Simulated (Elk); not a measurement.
Convergence study of the basis cutoff for NiAl (P4mm, 2 atoms in the cell)

```
NiAl
1.0
    2.88133     0.00000     0.00000
    0.00000     2.88133     0.00000
    0.00000     0.00000     2.88133
Al Ni
1 1
Cartesian
  1.44067   1.44067   1.49066
  0.00000   0.00000   0.00000
```

Method of the run: LDA (PW92), all-electron FP-LAPW, Elk's shipped species files, APW+lo basis with extra local orbitals run with Elk 10.2.4.

Base settings: xctype = 3; rgkmax = 8; stype = 3; swidth = 0.00367493 Ha; ngridk = 4 4 4; tforce = true; gmaxvr = 18 1/bohr; lmaxapw = 10; lmaxo = 8; nxlo = 2.

The second cell is the first with its lattice scaled by 0.98.

The mesh stays at the base's, so the ladder's end is converged at best in this setting alone.

Only quantities that move along the ladder and can be compared are tabulated.

Core times come from one kind of shared machine, to one figure; runs under 30 s give none.

The starting cell has typed, rounded lattice constants, without a prior relaxation at this level. Its lattice was rescaled by up to half a per cent. One atom was moved a little off its site on purpose. Spin polarisation is off. Values depend on the basis (sphere radii, cutoffs, local orbitals), which need not be converged. Without a gap this mesh is coarse (it stands for a supercell whose shortest vector is 12 Å).

| rgkmax | free energy less the last step's (meV/atom) | energy of the compressed cell less the first (meV/atom) | core time / last (rough) |
|---|---|---|---|
| 4.73 | 1703.08 | -155.93 | – |
| 5.06 | 1256.39 | -80.94 | – |
| 5.37 | 864.15 | -102.76 | – |
| 5.66 | 599.93 | -90.15 | – |
| 5.93 | 420.54 | -28.24 | – |
| 6.2 | 298.62 | -47.61 | – |
| 6.69 | 147.36 | -35.88 | – |
| 7.16 | 65.87 | -18.80 | – |
| 7.59 | 38.32 | -25.87 | – |
| 8 | 18.88 | -21.57 | – |
| 8.39 | 10.57 | -21.05 | 0.3 |
| 8.76 | 6.18 | -21.13 | 0.4 |
| 9.3 | 2.64 | -20.74 | 0.3 |
| 9.8 | 1.31 | -20.54 | 0.4 |
| 10.58 | 0.47 | -20.49 | 0.5 |
| 11.31 | 0.23 | -20.48 | 0.7 |
| 12.39 | 0.00 | -20.47 | 1 |

Coarsest rgkmax that holds the free energy within 2 meV/atom of the last step, with all finer ones: 9.8, at about 0.4 of the last step's time; the step before is off by 2.6 meV/atom.

Coarsest rgkmax that holds the energy of the compressed cell less the first within 2 meV/atom of the last step, with all finer ones: 8; the step before is off by 5.4 meV/atom.

The energy difference between the two cells stays within 1 meV/atom of the last step's from 8.39 on, the total only from 10.58 on: much of the error is common to both cells and cancels.
